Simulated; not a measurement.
wurtzite CdS, (10-10) cell, strained to ZnSe (held in plane at the lattice of ZnSe): strain -3.54 and -2.67 % in plane, +3.37 % along the normal after relaxing.

```xyz
8
Lattice="4.0478 0.0000 0.0000 0.0000 6.6466 0.0000 0.0000 0.0000 7.5128" Properties=species:S:1:pos:R:3 pbc="T T T"
Cd     0.0000    -0.0219     0.0004
S      0.0000     2.5211    -0.0740
Cd     2.0239     3.3014     1.2518
S      2.0239     5.8444     1.3261
Cd     2.0239    -0.0219     3.7568
S      2.0239     2.5211     3.6824
Cd     0.0000     3.3014     5.0082
S      0.0000     5.8444     5.0825
```

Values marked by level come from PBE (plane waves to 420 eV, PAW); PBE with spin-orbit coupling (plane waves to 420 eV, PAW); HSE06 (plane waves to 420 eV, PAW). Geometries and values that name no level are of the first. Values not marked SOC have no spin–orbit coupling; PBE gaps are too small against experiment. Its k-point mesh 8×5×4, Fermi–Dirac width 0.01 eV. HSE06 ran on meshes of its own (5×3×3); its edges and gaps are taken over the mesh and over extra points off it, mostly where PBE has its edges.

All levels ran on one geometry.

```json
[
 {"level": "PBE", "mesh": "8×5×4", "gap (eV)": "1.08", "valence edge over the mean potential (eV)": "1.23", "conduction edge (eV)": "2.30"},
 {"level": "HSE06", "mesh": "5×3×3", "gap (eV)": "2.09", "valence edge over the mean potential (eV)": "0.58", "conduction edge (eV)": "2.67"},
 {"level": "PBE+SOC", "mesh": "8×5×4", "gap (eV)": "1.07", "valence edge over the mean potential (eV)": "1.23", "conduction edge (eV)": "2.30"}
]
```
